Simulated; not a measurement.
VN: response to strain

Take VN in the rock salt structure (space group Fm-3m, No. 225; a = 4.1163 Å; ferromagnetic; relaxed with 0.1 eV smearing) as the base. Axes: x, y, z lie along the cube axes.

Strains are applied to the cell and any free atomic positions relax; under stress the whole cell relaxes.

All numbers come from Kohn–Sham DFT with the r2SCAN functional, run with PAW and 500 eV plane waves, scalar-relativistic without spin-orbit coupling.

Candidates:
(a) tensor shear ε_xy = +0.93 %
(b) uniaxial strain ε_yy = +2.91 %
(c) uniaxial strain ε_xx = +3.99 %
(d) uniaxial stress, 1 GPa compression along x
(e) strain tensor (xx, yy, zz, yz, xz, xy) = (+1.14, −0.06, −0.88, −1.01, +0.14, +0.18) %

Notes on the quantities. energy relative to the base: free energy F.

Order them by energy relative to the base, lowest first.

(d) uniaxial stress, 1 GPa compression along x (+0.1 meV/atom), (a) tensor shear ε_xy = +0.93 % (+0.9 meV/atom), (e) strain tensor (xx, yy, zz, yz, xz, xy) = (+1.14, −0.06, −0.88, −1.01, +0.14, +0.18) % (+3.5 meV/atom), (b) uniaxial strain ε_yy = +2.91 % (+8.3 meV/atom), (c) uniaxial strain ε_xx = +3.99 % (+15 meV/atom)

The magnetic state is the one reached from the starting moments; the real material's order can differ, and small cells can't hold many antiferromagnetic ones. Beyond what the load breaks, stability against distortions was not tested. Starting moments died away, wholly or in part, for the base; another magnetic solution may exist.
